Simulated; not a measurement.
zinc blende ZnSe, (001) cell, strained to ZnSe +2.0% (held in plane at the lattice of ZnSe strained by +2 %): strain +2.01 and +2.01 % in plane, -2.31 % along the normal after relaxing.

```
CELL_PARAMETERS angstrom
      4.13505     0.00000     0.00000
      0.00000     4.13505     0.00000
      0.00000     0.00000     5.60052
ATOMIC_POSITIONS crystal
  Zn 0.00000 0.00000 0.00000
  Se 0.50000 0.00000 0.25000
  Zn 0.50000 0.50000 0.50000
  Se 0.00000 0.50000 0.75000
```

Methods: PBE (plane waves to 420 eV, PAW); PBE with spin-orbit coupling (plane waves to 420 eV, PAW); HSE06 (plane waves to 420 eV, PAW); HSE06 with spin-orbit coupling (plane waves to 420 eV, PAW). Geometries and values that name no level are of the first. Values not marked SOC have no spin–orbit coupling; PBE gaps are too small against experiment. Its k-point mesh 8×8×6, Fermi–Dirac width 0.01 eV. HSE06 ran on meshes of its own (5×5×4, 4×4×3); its edges and gaps are taken over the mesh and over extra points off it, mostly where PBE has its edges.

All levels ran on one geometry.

| level | mesh | gap (eV) | valence edge over the mean potential (eV) | conduction edge (eV) |
|---|---|---|---|---|
| PBE | 8×8×6 | 0.99 | 1.33 | 2.32 |
| HSE06 | 5×5×4 | 2.08 | 0.70 | 2.78 |
| PBE+SOC | 8×8×6 | 0.90 | 1.42 | 2.32 |
| HSE06+SOC | 4×4×3 | 1.98 | 0.81 | 2.79 |
